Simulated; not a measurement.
A user runs the unnamed code on K3Mo2Cl9 (P1, 28 atoms in the cell) and asks whether the run is sound. The aim is a self-consistent single point with DFT, LDA (PW92), plane waves, default PAW files made with PBE.

Cell that was meant: a = 7.0989 Å, b = 7.0989 Å, c = 16.6230 Å, α = 90.00°, β = 90.00°, γ = 120.00°.

Part of the input:

Unnamed-code input:
```yaml
    - { symbol: K, position_ang: [3.557823, 2.031224, 7.144316] }
    - { symbol: K, position_ang: [0.054161, 4.174185, 15.435686] }
basis:
  ecutwfc: 60
kpoints:
  mp_grid: { grid: [3, 3, 1] }
hamiltonian:
```

The program printed (abridged):

```
   [... lines left out ...]
PAW frozen core: K, regenerated for the run's functional, and the local potential with it
Initial density: superposition of atomic densities (neutral atoms: chi_scale 0, normalization atom), corrected by the library's trained network
Initial wavefunctions: pseudopotential atomic-orbital guess
Eigensolver: davidson
Functional: x = slater, c = lda
SCF iter   1: F=—  HF=-45812.045071 eV  |F-HF|=—  |Δ(HF+E_count)|=         —  Δρ=3.68e-1  dr2=1.06e3  ethr=1.77e-3  ⟨swp⟩=7.8  Hψ=3407  notcnv=0
all-band conjugate gradients solve this SCF's bands
preconditioner: auto → LDOS
SCF iter   2: F=—  HF=-45138.641814 eV  |F-HF|=—  |Δ(HF+E_count)|=    6.73e2  Δρ=5.14e-2  dr2=4.89e1  ethr=1.77e-3  ⟨swp⟩=6.4  Hψ=3444  notcnv=0  defer=46
   [... lines left out ...]
SCF iter  10: F=—  HF=-45127.462073 eV  |F-HF|=—  |Δ(HF+E_count)|=   7.66e-6  Δρ=1.67e-5  dr2=6.37e-6  ethr=2.05e-8  ⟨swp⟩=2.0  Hψ=1034  notcnv=0  defer=71
SCF iter  11: F=—  HF=-45127.462072 eV  |F-HF|=—  |Δ(HF+E_count)|=   1.42e-6  Δρ=5.58e-6  dr2=5.84e-7  ethr=2.70e-9  ⟨swp⟩=2.2  Hψ=970  notcnv=0  defer=71
SCF iter  12: F=-45127.462072 eV  HF=-45127.462072 eV  |F-HF|=3.66e-8  |Δ(HF+E_count)|=   1.14e-7  Δρ=2.01e-6  dr2=5.75e-8  ethr=4.24e-11  ⟨swp⟩=14.0  Hψ=3369  notcnv=0
SCF 1 converged in 12 iterations: F = -45127.462072 eV  dr2 = 5.75e-8
the forces of this run sum to 6.692e-1 eV/Å along one axis, over √28 times 1.000e-2 eV/Å (the walk's relax.f_tol, or that key's default on a run that moves no …
Free energy (F): -45127.462072 eV
Internal energy: -45127.211538 eV  (E = F + TS)
E sigma→0 (E₀):  -45127.336805 eV
Entropy (-TS):   -0.250534 eV (-8.948 meV/atom)
Fermi energy:    8.087489 eV
--- Forces (eV/Å), atoms counted from 1 ---
  atom   1  Mo    -1.26821840    -1.01707956   -15.12615125
  atom   2  Mo     0.20069701    -0.63528180   -10.02258667
  atom   3  Mo    -0.53397427     0.29390917    10.25550159
   [... lines left out ...]
  atom  28  K     -0.05381770    -0.27040775    -1.14466385
--- Stress (GPa, compression-positive) ---
      -29.813138      -0.266499       0.280068
       -0.266499     -30.692486       0.062112
        0.280068       0.062112     -37.324736
  P = ⅓ Tr σ = -32.6101 GPa (-326.101 kbar)
  The stress holds the Pulay correction. Without it, at fixed plane waves, as pw.x and ABINIT print it: P = -548.8233 GPa
```

Is this run sound? If not, what is wrong?

The run is not sound. The fault is this: a cutoff meant in Ry typed as a bare number, read as eV. A bare number is read in the key's own unit, and eV, Ry (13.6 eV) and Ha (27.2 eV) lie far apart, so the setting ends up far from the one that was meant. To fix it, convert the value to the unit that the key expects. The run converged in 12 iterations without an error; against the sound input the free energy goes up by 73.3 eV/atom, the pressure goes from -3.11 to -32.61 GPa and the largest force goes from 2.933 to 15.21 eV/Å. At a fixed set of plane waves, without the program's Pulay estimate, the pressure is -548.82 GPa against -3.11 GPa.

The sound input it was made from differs as follows (other fixes are possible; 420 eV is not 60 Ry converted, which would be higher still, but both lie far above 60 eV):
```diff
-  ecutwfc: 60
+  ecutwfc: 420.0 eV
```

With that input, the run converged in 10 iterations: free energy E − TS (on the zero of these files) -47180.4866 eV; pressure -3.11 GPa; largest force (vector length) 2.933 eV/Å (DFT, LDA (PW92), plane waves, default PAW files made with PBE).

On the sound input: the starting cell comes from a database of published, mostly measured structures (it also holds non-ambient and calculated ones), without a prior relaxation at this level. Its atoms were displaced at random from the sites of space group no. 176. Spin polarisation is off. With a pressure of about -3 GPa the cell is away from its equilibrium volume at this level. Forces in this geometry exceed 1 eV/Å. The unnamed code's pressure includes its estimate of the finite-basis (Pulay) stress.
